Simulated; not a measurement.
# Pressure series in Cr2As

The reference is Cr2As (space group P4/nmm, No. 129; a = 3.499 Å, c = 6.221 Å; ferrimagnetic).

Cell and atoms are relaxed at each pressure.

Computed with PBEsol (plane waves to 420 eV, PAW, spin-orbit coupling left out).

```
pressure (GPa)  volume per atom (Å³/atom)
--------------  -------------------------
-2                                 12.837
-1                                 12.765
0                                  12.698
0.3                                12.677
0.7                                12.650
1.5                                12.598
5                                       ?
7.5                                12.243
10                                 12.112
```

**Question.** Fit the third-order Birch–Murnaghan form P(V) = (3B₀/2)[(V₀/V)^(7/3) − (V₀/V)^(5/3)]·[1 + (3/4)(B₀′ − 4)((V₀/V)^(2/3) − 1)] (squares taken in P) to the rows shown and predict the withheld row.

**Answer.** Least squares on the printed values gives V₀ = 12.697 Å³/atom, B₀ = 188 GPa, B₀′ = 5.1; this predicts 12.384 Å³/atom, and the run gives 12.384 Å³/atom, in agreement.

Other magnetic orders, which the real material may have, were not ruled out. Load acts through the strain it causes; cell and atoms are relaxed under it. Whether these cells are dynamically stable was not tested. Competing high-pressure phases were not computed. Starting moments died away, wholly or in part, for the base; another magnetic solution may exist.

The program is a code for electronic structure.
